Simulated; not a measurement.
A relaxation of cell and atoms of GeTe (R3m, 2 atoms in the cell) with the program.

Level of theory: PBE, PAW files (plane waves).

```xyz
2
Lattice="2.0543 1.1860 3.6084 -2.0543 1.1860 3.6084 0.0000 -2.3721 3.6084" Properties=species:S:1:pos:R:3 pbc="T T T"
Ge     0.0000     0.0000    10.7411
Te     0.0000     0.0000     5.7241
```

Reference input (self-consistent single point, DFT, PBE, plane waves, PAW files): kpoints.mp_grid.grid = 10 10 10; hamiltonian.xc = pbe; hamiltonian.pseudopotentials = {kind: paw} (an earlier, softer set of the program's PAW files); scf.occupations.method = fixed. This run's input differs from it in these lines:

```diff
@@ -16,2 +16,4 @@
   occupations: { method: fixed }
+relax:
+  cell: {}
 output:
```

Output, abridged:

```
   [... SCF lines of the steps left out ...]
relax step   1: F+E_penalty+E_count = -11275.16996756 eV  Δ(F+E_penalty+E_count) = +0.000e0 eV  max|allowed force component| = 4.526e-1 eV/Å  Δτ_max = 0.0000 Å  P = +4.259 GPa  Ω = 52.750 Å³  (7 SCF iters, dr2 threshold 1.00e-7 eV, accepted)
relax step   2: F+E_penalty+E_count = -11275.21054838 eV  Δ(F+E_penalty+E_count) = -4.058e-2 eV  max|allowed force component| = 2.044e-1 eV/Å  Δτ_max = 0.0364 Å  P = -1.857 GPa  Ω = 58.744 Å³  energy of the carried Pulay correction = -9.886e-4 eV  [...]
   [... lines left out ...]
relax step   6: F+E_penalty+E_count = -11275.22758614 eV  Δ(F+E_penalty+E_count) = -9.312e-5 eV  max|allowed force component| = 3.921e-3 eV/Å  Δτ_max = 0.0036 Å  P = -0.005 GPa  Ω = 56.316 Å³  energy of the carried Pulay correction = -6.012e-4 eV  [...]
relax step   7: F+E_penalty+E_count = -11275.22813983 eV  Δ(F+E_penalty+E_count) = -5.537e-4 eV  max|allowed force component| = 4.198e-3 eV/Å  Δτ_max = 0.0000 Å  P = -0.009 GPa  Ω = 56.316 Å³  stress off target by 1.20e-2 GPa  SCF on the basis [...]
basis re-selected at this cell: Δ(F+E_penalty+E_count) = -5.537e-4 eV, ΔP = -0.004 GPa vs the last step
the relaxation is at rest under the 6 symmetry operations that the run kept from its start: a minimum is not shown …
Free energy (F): -11275.228140 eV
Internal energy: -11275.228140 eV  (E = F + TS)
E sigma→0 (E₀):  -11275.228140 eV
Fermi energy:    8.579590 eV
--- Forces (eV/Å), atoms counted from 1 ---
  atom   1  Ge     0.00000000     0.00000000    -0.00419767
  atom   2  Te     0.00000000    -0.00000000     0.00419767
   [... lines left out ...]
  cell:  # Å, volume = 56.3161 Å³
    - [2.1136462516635666, 1.2203138962120474, 3.638962735518778]
    - [-2.1136462516635666, 1.2203138962120474, 3.638962735518778]
    - [-5.0736537904254945e-18, -2.4406288008967483, 3.638962397330767]
  atoms:
    - { symbol: Ge, position: [0.9948361364862051, 0.9948361364862051, 0.9948361364862053] }
    - { symbol: Te, position: [0.5261708635137948, 0.5261708635137948, 0.5261708635137948] }
```

The run converged. 

Summary of the result:
```
Property                                                                            Value
------------------------------------------------  ---------------------------------------
Free energy E − TS (on the zero of these files)                            -11275.2281 eV
Top of the valence band (on the code's own zero)                                  8.58 eV
Gap on the k-point mesh                                                           0.62 eV
Pressure                                                                        -0.01 GPa
Largest force (vector length)                                                  0.004 eV/Å
Final cell                                        a = b = c = 4.382 Å, α = β = γ = 57.68°
Final volume per atom                                                            28.16 Å³
Relaxation steps                                                                        7
```

The starting cell comes from a database of computed structures (which also holds hypothetical and non-ambient phases and stackings), without a prior relaxation at this level. Its lattice was rescaled by a random factor within 2.5 % of one. Spin-orbit coupling is off. The relaxation keeps the symmetry of its start, so its end need not be a minimum. The program's pressure includes its estimate of the finite-basis (Pulay) stress.

Cost on one core of a shared machine: roughly 80 s.

Keys are those of the program.
